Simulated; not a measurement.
The band gap in a series of structures.

Cell A: Si (diamond, Fd-3m), 2 atoms in the cell, k-point mesh 10×10×10 on the run's own vectors.
```xyz
2
Lattice="0.0000 2.7218 2.7218 2.7218 0.0000 2.7218 2.7218 2.7218 0.0000" Properties=species:S:1:pos:R:3 pbc="T T T"
Si     4.0828     4.0828     4.0828
Si     2.7218     2.7218     2.7218
```

Cell B: Si (I4/mmm), 2 atoms in the cell; this is a structure built by hand that this text hasn't matched to a measured one, k-point mesh 12×12×12 on the run's own vectors.
```
Si
1.0
    3.36578     0.00000     0.00000
    0.00000     3.36578     0.00000
   -1.68289    -1.68289     3.08300
Si
2
Direct
  0.80903   0.80903   0.61806
  0.19097   0.19097   0.38194
```

All numbers come from an electronic-structure code, plane waves with PAW, the program's default PAW set, cutoff 500 eV. The structures are at rest with r2SCAN. Neutral cells; Fermi-Dirac smearing of at most 0.05 eV in the solids, energies taken to zero width. A dispersion term ran beside these levels; it doesn't touch the electrons. Gaps are highest filled to lowest empty Kohn-Sham level on the run's k-point mesh, states of defects and surfaces included; edges off the mesh make the true gap smaller, and under 0.08 eV counts as none.

Problem. Predict the band gap (eV) of each cell with r2SCAN.

Solution. 
| cell | r2SCAN |
|---|---|
| A | 0.78 (indirect) |
| B | none |

With r2SCAN the value of A exceeds that of B by 0.78 eV.
